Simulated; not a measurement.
Reference: Na3P (P6_3/mmc), PBEsol, rigid bands (plane waves, PAW, scalar-relativistic); geometry: cell and atoms relaxed with PBEsol.

```yaml
crystal:
  lattice:
    - [4.92473, 0.00000, 0.00000]
    - [-2.46236, 4.26494, 0.00000]
    - [0.00000, 0.00000, 8.77067]
  atoms:
    - { symbol: Na, position: [0.00000, 0.00000, 0.25000] }
    - { symbol: Na, position: [0.00000, 0.00000, 0.75000] }
    - { symbol: Na, position: [0.33333, 0.66667, 0.57964] }
    - { symbol: Na, position: [0.66667, 0.33333, 0.42036] }
    - { symbol: Na, position: [0.66667, 0.33333, 0.07964] }
    - { symbol: Na, position: [0.33333, 0.66667, 0.92036] }
    - { symbol: P, position: [0.33333, 0.66667, 0.25000] }
    - { symbol: P, position: [0.66667, 0.33333, 0.75000] }
```

| Quantity | Result |
|---|---|
| band gap | 0.44 eV |
| electron conductivity mass | 0.097 mₑ |
| hole conductivity mass | 2.0 mₑ |
| Seebeck coefficient, n-type 1e19 cm⁻³ | -65 μV/K |

Task: Swap Na for Li, keeping the structure type. How do these values move?

Result: Li$_{3}$P (P6_3/mmc): volume per atom 23.0 to 14.3 Å³; band gap rises (0.44 eV to 0.60 eV); electron conductivity mass rises (0.097 mₑ to 0.30 mₑ); hole conductivity mass falls (2.0 mₑ to 1.06 mₑ); Seebeck coefficient, n-type 1e19 cm⁻³ rises in size (-65 μV/K to -206 μV/K).

Moves up to 5 % count as about the same. Masses are for dilute carriers at 300 K, harmonic means over directions unless an axis is named. Seebeck coefficients are for the stated density at 300 K, with one relaxation time for all states and whether or not that doping can be reached. Spin-orbit coupling is left out.

Formula and space group known from diffraction (Crystallography Open Database), not checked to be the room-temperature form: Li3P (P6_3/mmc), Na3P (P6_3/mmc).
